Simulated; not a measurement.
For antifluorite Li2O, r²SCAN (plane waves, PAW) gives:

| Quantity | Result |
|---|---|
| elastic constant C11 | 219 GPa |
| elastic constant C44 | 63.5 GPa |
| Voigt–Reuss–Hill shear modulus | 75.9 GPa |

Question: What does r²SCANh (plane waves, PAW) give for the same quantities?

Answer: 
- elastic constant C11: 223 GPa (grows by 1.8 %)
- elastic constant C44: 65.3 GPa (rises by 2.8 %)
- Voigt–Reuss–Hill shear modulus: 77.6 GPa (increases by 2.2 %)

Changes are worked out from the printed values.

Unless a cell is named, each level is at its own relaxed cell (r²SCAN 7.97, r²SCANh 7.89 Å³/atom).

The program's density-functional and Hartree–Fock values are scalar-relativistic unless marked +SOC, with PAW data made under PBE.
